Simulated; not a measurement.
## The (110) surface of diamond in its 1x1 cell, relaxed from an ideal cut (the real face may reconstruct), outermost plane spacing 1.26 Å in the ideal cut

Level of theory: r2SCAN, at the PBE geometry (plane waves to 500 eV, PAW).

Model: 20-atom slab, 11.4 Å thick at the start, 10x7x1 mesh, Fermi-Dirac 0.025 eV, dipole correction, single point; on the structure that PBE left under its start's symmetry; no spin (no spin-polarised run to compare, though such a face may carry moments), no spin-orbit, no U. The slab shows no gap on its mesh.

```
Quantity                                                                               Value
-------------------------------------------------------------------  -----------------------
surface energy (mean of both faces)                                                5.56 J/m²
work function of the top face                                                        5.50 eV
ionisation potential (bulk valence edge below the top vacuum level)                  6.39 eV
cost                                                                 roughly 70 core-seconds
```
